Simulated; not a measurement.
RuSi (Pm-3m, No. 221, 2 atoms in the cell; start mp-381; a measured phase of this formula has another space group) was calculated with r²SCAN (plane waves, PAW).

Settings: plane-wave cutoff 560 eV, 18×18×18 k mesh, Fermi–Dirac smearing 0.05 eV, no spin polarisation, scalar-relativistic PAW data made under PBE.

Cell (relaxed at this level):

```cif
data_RuSi
_chemical_formula_sum 'Si1 Ru1'
_space_group_name_H-M_alt 'P 1'
_space_group_IT_number 1
_cell_length_a 2.91481
_cell_length_b 2.91481
_cell_length_c 2.91481
_cell_angle_alpha 90.000
_cell_angle_beta 90.000
_cell_angle_gamma 90.000
loop_
_space_group_symop_operation_xyz
  'x, y, z'
loop_
_atom_site_label
_atom_site_type_symbol
_atom_site_fract_x
_atom_site_fract_y
_atom_site_fract_z
_atom_site_occupancy
Si1 Si 0.50000 0.50000 0.50000 1
Ru1 Ru 0.00000 0.00000 0.00000 1
```

Task: Give the computed bulk modulus B0.

Result: 
* **bulk modulus B0**: 279 GPa

The run finds no gap.

Note: the bulk modulus is −V dP/dV from two relaxed cells at ±2 % in volume; the relaxation could not lower the start's symmetry, so the cell can be a saddle point above a distorted one.

Computed values are for the static lattice.

A start named mp-… is a Materials Project structure, which need not be a measured phase.

The program is a quantum-chemistry and plane-wave code.
